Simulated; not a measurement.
Base system: KNbO3 (space group P4mm, No. 99; a = 3.9695 Å, c = 4.0668 Å).

Now apply this change: cell and atoms relaxed at a pressure of 7.5 GPa.

Levels (PAW): PBEsol (420 eV, no spin-orbit coupling); PBEsol+SOC (420 eV, noncollinear with spin-orbit coupling).

The geometry is relaxed with PBEsol.

| Item | Value |
|---|---|
| PBEsol smallest direct gap | 2.41 eV |
| PBEsol lowest conduction level above the VBM at special points | Γ 1.62 eV; Z 1.75 eV; X 2.09 eV; R 4.50 eV |
| PBEsol gap character | indirect, A → Γ |

Problem. Predict the smallest direct gap, lowest conduction level above the VBM at special points and gap character from PBEsol+SOC.

Solution. The smallest direct gap decreases by 0.03 eV, from 2.41 eV to 2.38 eV; the lowest conduction level above the VBM at special points becomes Γ 1.61 eV; Z 1.75 eV; X 2.09 eV; R 4.48 eV (PBEsol: Γ 1.62 eV; Z 1.75 eV; X 2.09 eV; R 4.50 eV); the gap character remains indirect, A → Γ.

Single points use the geometry relaxed with PBEsol. Differences between runs with and without spin-orbit coupling are approximate. Load acts through the strain it causes; cell and atoms are relaxed under it. No phonon test of stability was made. No other phases were tried under pressure. This is not the structure that KNbO3 has at room temperature and ambient pressure.
